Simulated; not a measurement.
Thickness series in TiTe2

Base system: TiTe2 in the CdI2 type structure (space group P-3m1, No. 164; a = 3.697 Å, c = 6.384 Å; layered, stacked along the Cartesian z axis).

Free-standing slabs (3 atom(s) a layer) normal to the stacking axis with 15 Å of vacuum; in-plane cell relaxed.

The values are results of PBE-D3(BJ)/PAW, no spin-orbit coupling, not measurements.

Notes on the quantities. excess energy per area of both faces: slab less bulk energy over the cell's area: twice a surface energy; uncertain by up to 0.1 J/m².

```csv
variant,in-plane lattice parameter a,excess energy per area of both faces,thickness between the outermost nuclei,shortest interatomic distance
base,3.697 Å,–,–,2.748 Å
1 layer,3.678 Å,(withheld),3.53 Å,2.760 Å
2 layers,(withheld),0.7 J/m²,9.99 Å,2.745 Å
3 layers,(withheld),0.7 J/m²,16.42 Å,2.744 Å
```

Fill in the withheld entries from the trend.


- 1 layer, excess energy per area of both faces: 0.63 J/m²
- 2 layers, in-plane lattice parameter a: 3.682 Å
- 3 layers, in-plane lattice parameter a: 3.684 Å

Slab and bulk use different k-meshes, which limits the precision of the excess energy. No phonon test of stability was made. All final runs are without spin polarisation.
